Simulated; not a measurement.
A computed series for KTaO3: response to strain

Base system: KTaO3 in the cubic perovskite structure (space group Pm-3m, No. 221).

```xyz
5
Lattice="3.9520 0.0000 0.0000 0.0000 3.9520 0.0000 0.0000 0.0000 3.9520" Properties=species:S:1:pos:R:3 pbc="T T T"
K      0.0000     0.0000     0.0000
Ta     1.9760     1.9760     1.9760
O      1.9760     0.0000     1.9760
O      0.0000     1.9760     1.9760
O      1.9760     1.9760     0.0000
```

Cartesian axes are those of the cell as printed.

Biaxial strain is applied to the cell and the out-of-plane vector relaxes. The strained cells are held in the non-polar space group P4/mmm, where symmetry fixes every atom, so the polar distortion that tensile strain can bring about in KTaO3 is left out.

The values are results of an electronic-structure code, LDA, PAW, cutoff 420 eV, no SOC, not measurements.

| case | band gap | volume per atom | smallest direct gap |
|---|---|---|---|
| base | 2.13 eV | 12.34 Å³ | 2.73 eV |
| biaxial strain +0.60 %, plane normal [001], relaxed out of plane | 2.09 eV | 12.47 Å³ | (withheld) |
| biaxial strain +1.20 %, plane normal [001], relaxed out of plane | 2.06 eV | 12.59 Å³ | 2.67 eV |
| biaxial strain +1.80 %, plane normal [001], relaxed out of plane | (withheld) | 12.72 Å³ | 2.64 eV |
| biaxial strain +2.40 %, plane normal [001], relaxed out of plane | 1.99 eV | 12.85 Å³ | 2.61 eV |
| biaxial strain +3.00 %, plane normal [001], relaxed out of plane | 1.95 eV | 12.97 Å³ | 2.57 eV |

Question: Fill in the withheld entries from the trend.

Answer: 
- biaxial strain +0.60 %, plane normal [001], relaxed out of plane, smallest direct gap: 2.70 eV
- biaxial strain +1.80 %, plane normal [001], relaxed out of plane, band gap: 2.02 eV

With Ta present, leaving out spin-orbit coupling can change the band edges. Gaps are Kohn–Sham eigenvalue differences; semilocal functionals usually give less than the measured gap. Whether these cells are dynamically stable was not tested.
